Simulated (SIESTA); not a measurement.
A self-consistent single point of ZnS (P6_3mc, 8 atoms in the cell) with SIESTA.

Level of theory: GGA PBE+U, numerical atomic orbitals TZP, PseudoDojo PBE standard norm-conserving potentials (rewritten from UPF to PSML) run with SIESTA.

```yaml
crystal:
  lattice:
    - [3.88551, 0.00000, 0.00000]
    - [-1.94276, 3.36495, 0.00000]
    - [0.00000, 0.00000, 12.70290]
  atoms:
    - { symbol: Zn, position: [0.66667, 0.33333, 0.74993] }
    - { symbol: Zn, position: [0.33333, 0.66667, 0.24993] }
    - { symbol: Zn, position: [0.00000, 0.00000, 0.50000] }
    - { symbol: Zn, position: [0.00000, 0.00000, 0.00000] }
    - { symbol: S, position: [0.66667, 0.33333, 0.93773] }
    - { symbol: S, position: [0.33333, 0.66667, 0.43773] }
    - { symbol: S, position: [0.00000, 0.00000, 0.68734] }
    - { symbol: S, position: [0.00000, 0.00000, 0.18734] }
```

Reference input (self-consistent single point, DFT, GGA PBE, numerical atomic orbitals TZP, PseudoDojo PBE standard norm-conserving potentials (rewritten from UPF to PSML)): XC.functional = GGA; XC.authors = PBE; potentials = PseudoDojo PBE standard; PAO.BasisSize = TZP; PAO.EnergyShift = 0.01 Ry; MeshCutoff = 400 Ry; kgrid.MonkhorstPack = 5 5 2; OccupationFunction = FD; ElectronicTemperature = 10 K; MaxSCFIterations = 150; SCF.Mixer.Method = Pulay; SCF.Mixer.Weight = 0.25. This run's input differs from it in these lines:

```diff
@@ -40,2 +40,11 @@
 ElectronicTemperature        10 K
+DFTU.ProjectorGenerationMethod 2
+DFTU.CutoffNorm              0.9
+DFTU.FirstIteration          true
+%block DFTU.proj
+  Zn 1
+  n=3 2
+  4.00 0.00
+  0.00 0.00
+%endblock DFTU.proj
```

Output, abridged:

```
        iscf     Eharris(eV)        E_KS(eV)     FreeEng(eV)     dDmax    Ef(eV) dHmax(eV)
   scf:    1   -23825.532134   -23896.292889   -23896.292889  1.355544 -0.907827 28.156957
   scf:    2   -23963.300884   -23936.311479   -23936.311479  0.593982 -1.249195  8.565011
   scf:    3   -23940.922640   -23939.014330   -23939.014330  0.206955 -3.144507  2.155235
   scf:    4   -23938.558130   -23938.832441   -23938.832441  0.038310 -2.714941  3.417062
   scf:    5   -23939.158502   -23939.036103   -23939.036103  0.110038 -2.104201  0.453262
hubbard_term: recalculating local occupations    2
   [... lines left out ...]
hubbard_term: recalculating local occupations   12
hubbard_term: maximum change in local occup.    0.000390
   scf:   17   -23941.452732   -23941.452732   -23941.452732  0.000052 -1.890649  0.000024
hubbard_term: recalculating local occupations   13
hubbard_term: maximum change in local occup.    0.000390
   scf:   18   -23941.452729   -23941.452729   -23941.452729  0.000015 -1.890638  0.000018
hubbard_term: recalculating local occupations   14
hubbard_term: maximum change in local occup.    0.000390
   scf:   19   -23941.452728   -23941.452728   -23941.452728  0.000005 -1.890635  0.000010
SCF Convergence by DM+H criterion
max |DM_out - DM_in|         :     0.0000045877
max |H_out - H_in|      (eV) :     0.0000100557
DFT+U population converged by dTol_pop criteria:
max |pop(DFT+U)_i - pop(DFT+U)_j|:     0.0003899876
SCF cycle converged after 19 iterations

Using DM_out to compute the final energy and forces
hubbard_term: recalculating local occupations   15
hubbard_term: maximum change in local occup.    0.000390
hubbard_term: recalculating Hamiltonian and forces

siesta: E_KS(eV) =           -23941.4783

siesta: E_KS - E_eggbox =    -23941.4783

siesta: Atomic forces (eV/Ang):
     1   -0.000080    0.000045    0.000657
     2    0.000080   -0.000045    0.000657
     3   -0.000050    0.000029   -0.015748
     4    0.000050   -0.000028   -0.015748
     5   -0.000055    0.000031   -0.015070
   [... lines left out ...]
siesta: FreeEng =    -23941.478344
siesta: Cell volume =        166.084622 Ang**3
siesta:         -31.24377317        -31.11953165  kBar
   [... lines left out ...]

              0.022

mulliken: Qtot =      104.000

Mulliken Atomic Populations:
Atom #   charge [q] valence [e]  Species
     1     0.379182   19.620818  Zn
     2     0.379182   19.620818  Zn
     3     0.407499   19.592501  Zn
     4     0.407499   19.592501  Zn
     5    -0.403360    6.403360  S
     6    -0.403360    6.403360  S
     7    -0.383322    6.383322  S
     8    -0.383322    6.383322  S
 Total     0.000000
```

The run converged in 19 iterations. Against the reference run the pressure goes from -4.18 to -3.12 GPa, the largest force hardly changes (0.055 to 0.053 eV/Å) and the gap on the mesh goes from 2.173 to 2.330 eV.

The starting cell comes from a database of computed structures (which also holds hypothetical and non-ambient phases and stackings), without a prior relaxation at this level. Its lattice was rescaled by a random factor within 2.5 % of one. Spin polarisation is off. The U value is a test value. Values carry the incompleteness of an atom-centred basis. With a pressure of about -3 GPa the cell is away from its equilibrium volume at this level.

Cost on one core of a shared machine: roughly 40 s.
